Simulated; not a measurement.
Base system: BaAg₂GeS₄ (space group I-42m, No. 121; a = 6.726 Å, c = 8.050 Å). Axes: x, y, z lie along a, b, c of the conventional cell.

The values are results of Kohn–Sham DFT with the PBEsol functional, run with PAW and 420 eV plane waves, no spin-orbit coupling, not measurements.

Now apply this change: tensor shear ε_xz = +1.60 % (engineering shear γ = 0.0320), atoms relaxed at fixed cell.

Predict the stress tensor and what it implies for the stiffness.

Stress of the strained cell less that of the base (GPa, compression positive):
```
   0.00    0.00   -0.57
   0.00   -0.03    0.00
  -0.57    0.00    0.00
```

Then −Δσ/γ with γ = 2ε = 0.0320 gives secant stiffness values (nonlinear terms included at this strain): C55 ≈ 18 GPa.

No phonon test of stability was made.
